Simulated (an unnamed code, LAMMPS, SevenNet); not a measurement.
# How well does each level of theory give the lattice constant a of spinel MgAl2O4?

Reference value: 8.074 Å (measured, 0 K, fit to 77–300 K taken to 0 K; as tabulated in Grimes and Al-Ajaj (1992), doi:10.1088/0953-8984/4/30/004).

```
level (code)                                 value (Å)  difference (%)
-------------------------------------------  ---------  --------------
ionic model pedone2006 (rigid ions, LAMMPS)      8.072           -0.02
SevenNet-l3i5                                    8.171           +1.20
LDA (unnamed code)                                     8.023           -0.63
PBE (unnamed code)                                     8.169           +1.18
rVV10 (unnamed code)                                   8.175           +1.25
r²SCAN (unnamed code)                                  8.084           +0.12
HSE06 (unnamed code)                                   8.077           +0.04
```

Once the reference is moved by up to 0.33 % (a margin picked here for doubts on the reference and the settings, and for temperature and zero-point motion) and values within 0.10 % count as equal, the nearest can be ionic model pedone2006 (-0.02 %), HSE06 (+0.04 %), r²SCAN (+0.12 %) or LDA (-0.63 %). Within 2 %: ionic model pedone2006, SevenNet-l3i5, LDA, PBE, rVV10, r²SCAN, HSE06.

The measured value isn't corrected to a static lattice, so vibrations enter the comparison. A static lattice is as a rule a little smaller than the measured one.  Cutoffs and k meshes differ between the levels. The unnamed code's density-functional and Hartree–Fock values are scalar-relativistic unless marked +SOC, with PAW data made under PBE.

Empirical potentials (ionic model pedone2006) are fitted to chosen data: where that held the value shown, agreement is built in, and what lay outside the fit can be far off. Machine-learned potentials (SevenNet-l3i5) are trained on DFT data: a solid inside that data is no test of them.

Differences are worked out from the printed values.

The unnamed code is an electronic-structure program.
